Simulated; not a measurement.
Start of a relaxation of (AlN)2/(ZnO)8 wurtzite (10-10) superlattice on ZnO:

```xyz
40
Lattice="3.2795 0.0000 0.0000 0.0000 5.2938 0.0000 0.0000 0.0000 27.9190" Properties=species:S:1:pos:R:3 pbc="T T T"
Al     0.0000     0.0000     0.0000
N      0.0000     1.9905     0.0000
Al     1.6397     2.6469     0.8663
N      1.6397     4.6374     0.8663
Al     1.6397     0.0000     2.5990
N      1.6397     1.9905     2.5990
Al     0.0000     2.6469     3.4654
N      0.0000     4.6374     3.4654
Zn     0.0000     0.0000     5.2784
O      0.0000     1.9905     5.2784
Zn     1.6397     2.6469     6.2251
O      1.6397     4.6374     6.2251
Zn     1.6397     0.0000     8.1185
O      1.6397     1.9905     8.1185
Zn     0.0000     2.6469     9.0652
O      0.0000     4.6374     9.0652
Zn     0.0000     0.0000    10.9587
O      0.0000     1.9905    10.9587
Zn     1.6397     2.6469    11.9054
O      1.6397     4.6374    11.9054
Zn     1.6397     0.0000    13.7988
O      1.6397     1.9905    13.7988
Zn     0.0000     2.6469    14.7455
O      0.0000     4.6374    14.7455
Zn     0.0000     0.0000    16.6389
O      0.0000     1.9905    16.6389
Zn     1.6397     2.6469    17.5856
O      1.6397     4.6374    17.5856
Zn     1.6397     0.0000    19.4790
O      1.6397     1.9905    19.4790
Zn     0.0000     2.6469    20.4257
O      0.0000     4.6374    20.4257
Zn     0.0000     0.0000    22.3191
O      0.0000     1.9905    22.3191
Zn     1.6397     2.6469    23.2658
O      1.6397     4.6374    23.2658
Zn     1.6397     0.0000    25.1593
O      1.6397     1.9905    25.1593
Zn     0.0000     2.6469    26.1060
O      0.0000     4.6374    26.1060
```

Computed with PBE (plane waves to 420 eV, PAW). Scalar-relativistic, without spin–orbit coupling. Its k-point mesh 7×5×1, Fermi–Dirac width 0.01 eV.

Held fixed: cell quantities a, b, angles; free forces relaxed under 0.02 eV/Å.

What does it relax into, and how much energy is released?

The energy falls by 0.536 eV, and the end has space group Pmc2_1, which the start had and the run cannot lower.

```xyz
40
Lattice="3.2795 0.0000 0.0000 0.0000 5.2938 0.0000 0.0000 0.0000 27.9477" Properties=species:S:1:pos:R:3 pbc="T T T"
Al     0.0000    -0.0885     0.0044
N      0.0000     1.8420     0.1027
Al     1.6397     2.5224     0.8642
N      1.6397     4.5068     0.7778
Al     1.6397    -0.1245     2.6047
N      1.6397     1.8599     2.6911
Al     0.0000     2.5584     3.4645
N      0.0000     4.4889     3.3662
Zn     0.0000    -0.0767     5.2230
O      0.0000     2.0289     5.2282
Zn     1.6397     2.6683     6.2317
O      1.6397     4.6765     6.2657
Zn     1.6397     0.0253     8.1392
O      1.6397     2.0367     8.1130
Zn     0.0000     2.6794     9.0729
O      0.0000     4.6838     9.0913
Zn     0.0000     0.0310    10.9804
O      0.0000     2.0388    10.9656
Zn     1.6397     2.6787    11.9166
O      1.6397     4.6850    11.9265
Zn     1.6397     0.0320    13.8187
O      1.6397     2.0389    13.8104
Zn     0.0000     2.6789    14.7583
O      0.0000     4.6856    14.7651
Zn     0.0000     0.0320    16.6584
O      0.0000     2.0387    16.6516
Zn     1.6397     2.6789    17.5980
O      1.6397     4.6858    17.6062
Zn     1.6397     0.0318    19.5001
O      1.6397     2.0381    19.4902
Zn     0.0000     2.6779    20.4363
O      0.0000     4.6857    20.4511
Zn     0.0000     0.0325    22.3437
O      0.0000     2.0369    22.3253
Zn     1.6397     2.6722    23.2775
O      1.6397     4.6836    23.3036
Zn     1.6397     0.0214    25.1849
O      1.6397     2.0296    25.1510
Zn     0.0000     2.5702    26.1936
O      0.0000     4.6758    26.1885
```
